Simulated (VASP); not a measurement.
**BN: stress against strain**

BN (zinc blende, F-43m, 5.753 Å³/atom and stress up to 0.30 GPa in the relaxed cell, cube axes along x, y and z) under an equal strain ε along x and y, with z held. LDA in VASP (plane waves, PAW), 600 eV, 14×14×14 Γ-centred mesh, Gaussian smearing 0.05 eV; ions are relaxed, or left where forces stay under 0.02 eV/Å, within the symmetry of each cell. Stress is positive for a compressed cell.

Here s stands for strain and y for stress xx.

```csv
strain (%),stress xx (GPa)
-3.00,?
-1.50,15.87
-1.00,10.26
-0.50,4.87
0.00,-0.30
0.50,-5.27
1.00,-10.04
1.50,-14.62
```

The 7 complete rows are fitted with a straight line, y against s. Means: s 0, y 0.110. About the means, the sum of products is -71.105 and the sum of squares of s is 7.0000; the slope is their ratio. Least squares gives y = 0.110 - 10.1579·s. Residuals (row less fit): 0.523, -0.008, -0.319, -0.410, -0.301, 0.008, 0.507; standard error 0.422 (degrees of freedom: 5). The slope gives the elastic constants C11 + C12 = 1016 ± 16 GPa (± standard error of the fit, which holds the terms cut off).

**Question.** Predict the withheld y at s = -3.00 from the fit, and compare with the calculation.

**Answer.** y = 0.110 - 10.1579 × (-3.0) = 30.584 GPa. The calculation gives 34.09 GPa, 3.506 GPa above the prediction (7.2 % of the range of y in the table). The row lies outside the fitted rows, so this is an extrapolation. From the scatter of the fitted rows alone, a prediction at this place has a standard error of 0.658 GPa, so the miss is 5.3 times that.

A polynomial of degree 2 through the 12 other runs of the series gives 33.92 there, so most of the miss is curvature that the fit leaves out. Rows are the converged runs of the series near zero and its far end, less any whose ions stayed unrelaxed beside relaxed ones; series whose fitted rows scatter by over a few per cent of the range, as at a crossing or softening among them, aren't shown in this form. Most that stay on the fit to the last digits aren't either.
